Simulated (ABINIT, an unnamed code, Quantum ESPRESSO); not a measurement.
**Code comparison for HgS (F-43m, 2 atoms in the cell)**

Zone-centre phonon calculation for the zincblende phase, without LO–TO splitting: the highest frequency is that of the threefold degenerate optical mode (TO), not of the LO mode. The unnamed code's PBE run has no band gap on this mesh.

```
HgS
1.0
    0.00000     2.92500     2.92500
    2.92500     0.00000     2.92500
    2.92500     2.92500     0.00000
Hg S
1 1
Direct
  0.00000   0.00000   0.00000
  0.25000   0.25000   0.25000
```

Shared settings, as the unnamed code writes them: kpoints.mp_grid.grid = 5 5 5; scf.occupations.method = fermi_dirac; scf.occupations.width = 0.01 eV. Potentials and cutoffs stand in the table.

```tsv
code	model	highest zone-centre frequency (cm⁻¹)	cutoff
ABINIT	PBE, norm-conserving pseudopotentials (PseudoDojo nc-sr-05 PBE standard)	181	898 eV
unnamed code	PBE, default PAW files	181	420 eV
Quantum ESPRESSO	PBE, PseudoDojo standard norm-conserving (PBE) pseudopotentials	180	70 Ry
```

On the unnamed code's run: spin-orbit coupling is off.

The spread over the programs that give each value: highest zone-centre frequency within 1.0 cm⁻¹.

The starting cell has typed, rounded lattice constants, without a prior relaxation at this level.

Keys are those of the unnamed code.
